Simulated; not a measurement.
Starting structure for a constructed model of the (111) surface of fcc Pt, (√3x√3)R30° surface alloy, Sn on one Pt site of the top plane (bottom of the slab: a bare face, its two planes held).

```xyz
18
Lattice="4.2108 2.4311 0.0000 -4.2108 2.4311 0.0000 0.0000 0.0000 27.5000" Properties=species:S:1:pos:R:3 pbc="T T T"
Pt    -2.8072     1.6207     8.0168
Pt     0.0000     1.6207     8.0168
Pt     2.8072     1.6207     8.0168
Pt    -1.4036     0.8104    10.3089
Pt     1.4036     0.8104    10.3089
Pt     0.0000     3.2415    10.3089
Pt     0.0000     0.0000    12.6010
Pt    -1.4036     2.4311    12.6010
Pt     1.4036     2.4311    12.6010
Pt    -2.8072     1.6207    14.8930
Pt     0.0000     1.6207    14.8930
Pt     2.8072     1.6207    14.8930
Pt    -1.4036     0.8104    17.1851
Pt     1.4036     0.8104    17.1851
Pt     0.0000     3.2415    17.1851
Sn     0.0000     0.0000    19.4832
Pt    -1.4036     2.4311    19.4832
Pt     1.4036     2.4311    19.4832
```

All values below come from PBE (plane waves to 420 eV, PAW).

Model: 18-atom slab, 11.5 Å thick at the start, 9x9x1 mesh, Fermi-Dirac 0.1 eV, dipole correction, 6 atoms held, the rest relaxed; start symmetry kept, larger cells not searched; no spin, no spin-orbit, no U. Held atoms (counted from 1): 1, 2, 3, 4, 5, 6.

**Question.** Which atoms move most when this structure relaxes, how far, and what energy is gained?

**Answer.** the energy falls by 0.10 eV. It is one candidate, not shown to be the stable structure of the face. Moves over a fifth of the largest (Å, atoms counted from 1):

```tsv
atom	Δx	Δy	Δz
Sn16	0.00	0.00	0.24
```

Path of the relaxation:

| step | E − E_final (eV) | largest force component (eV/Å) |
|---|---|---|
| 1 | 0.103 | 0.930 |
| 2 | 0.010 | 0.169 |
| 3 | 0.000 | 0.024 |
| 4 | 0.000 | 0.004 |
